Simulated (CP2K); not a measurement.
Input and output of a self-consistent single point for MnBr2 (P-3m1, 3 atoms in the cell) (CP2K).

Method of the run: PBEsol, GPW, DZVP-MOLOPT-SR-GTH basis, GTH-PBE potentials (GTH_POTENTIALS) run with CP2K.

The change in words: lattice scaled by 0.98. Reference geometry:
```xyz
3
Lattice="3.9094 0.0000 0.0000 -1.9547 3.3856 0.0000 0.0000 0.0000 6.5470" Properties=species:S:1:pos:R:3 pbc="T T T"
Mn     0.0000     0.0000     0.0000
Br     0.0000     2.2571     1.5197
Br     1.9547     1.1285     5.0272
```
Moments meant for the start (each program seeds them in its own way; μB, in the order of the atoms Mn Br Br): 4.0 0.0 0.0.

Reference input (self-consistent single point, DFT PBEsol, GPW, DZVP-MOLOPT-SR-GTH basis, GTH-PBE potentials (GTH_POTENTIALS)): UKS = T; CUTOFF = 600 Ry; REL_CUTOFF = 50 Ry; SMEAR/METHOD = FERMI_DIRAC; ELECTRONIC_TEMPERATURE = 580.23 K; KPOINTS/SCHEME = MONKHORST-PACK 6 6 3; GAMMA_CENTERED = T; XC_FUNCTIONAL = PBE:PBESOL; Mn/BASIS_SET = DZVP-MOLOPT-SR-GTH; Mn/POTENTIAL = GTH-PBE-q15; Br/BASIS_SET = DZVP-MOLOPT-SR-GTH; Br/POTENTIAL = GTH-PBE-q7. This run's input differs from it in these lines:

```diff
@@ -69,5 +69,5 @@
     &CELL
-      A 3.90936000 0.00000000 0.00000000
-      B -1.95468000 3.38560500 0.00000000
-      C 0.00000000 0.00000000 6.54696800
+      A 3.83117300 0.00000000 0.00000000
+      B -1.91558600 3.31789300 0.00000000
+      C 0.00000000 0.00000000 6.41602900
       PERIODIC XYZ
```

The program printed (abridged):

```
 SCF WAVEFUNCTION OPTIMIZATION

  Step     Update method      Time    Convergence         Total energy    Change
     1 NoMix/Diag. 0.20E+00      -     0.91632815      -130.8257263005 -1.31E+02
     2 Broy./Diag. 0.20E+00      -     0.00794410      -130.8751962934 -4.95E-02
     3 Broy./Diag. 0.20E+00      -     0.03952929      -130.7854823934  8.97E-02
     4 Broy./Diag. 0.20E+00      -     0.01134887      -130.6395814893  1.46E-01
     5 Broy./Diag. 0.20E+00      -     0.00707497      -130.9886529757 -3.49E-01
     6 Broy./Diag. 0.20E+00      -     0.00452261      -130.8917160758  9.69E-02
   [... 19 lines left out ...]
    26 Broy./Diag. 0.20E+00      -     0.00000342      -130.8169652267 -2.30E-04
    27 Broy./Diag. 0.20E+00      -     0.00000435      -130.8167909332  1.74E-04
    28 Broy./Diag. 0.20E+00      -     0.00000193      -130.8166282835  1.63E-04
    29 Broy./Diag. 0.20E+00      -     0.00000096      -130.8165753813  5.29E-05
  *** SCF run converged in    29 steps ***

  Overlap energy of the core charge distribution:               0.00000000000005
  Self energy of the core charge distribution:               -229.18462891130369
  Core Hamiltonian energy:                                     60.63615213788161
  Hartree energy:                                              54.44163102912575
  Exchange-correlation energy:                                -16.70972963678738
  Electronic entropic energy:                                  -0.00000000024029
  Fermi energy:                                                 0.14614391441891

  Total energy:                                              -130.81657538132396
  Total energy (extrapolated to T->0):                       -130.81657538120382

   [... lines left out ...]

 STRESS| Analytical stress tensor [bar]
 STRESS|                        x                   y                   z
 STRESS|      x        1.74861457849E+03   5.50476531625E-01   3.14712349364E-01
 STRESS|      y        5.50476531625E-01   1.74930372845E+03  -1.78522819049E-01
 STRESS|      z        3.14712349364E-01  -1.78522819049E-01   1.86743141428E+03
 STRESS| 1/3 Trace                                             1.78844990707E+03
```

The run converged in 29 iterations. Against the reference run the free energy falls by 11.2 meV/atom, the pressure goes from -2.17 to 0.18 GPa, the largest force goes from 0.283 to 0.084 eV/Å, the gap on the mesh goes from 1.918 to 1.708 eV and the size of the net moment stays at 1.67 μB/atom.

The starting cell comes from a database of computed structures (which also holds hypothetical and non-ambient phases and stackings), without a prior relaxation at this level. Its lattice was rescaled by a random factor within 2.5 % of one. For this run, on top of that: lattice scaled by 0.98. With one magnetic atom in the cell only a parallel order is possible. Values carry the incompleteness of an atom-centred basis. The potentials were made for another functional than the one used.

Cost on one core of a shared machine: roughly 40 s.
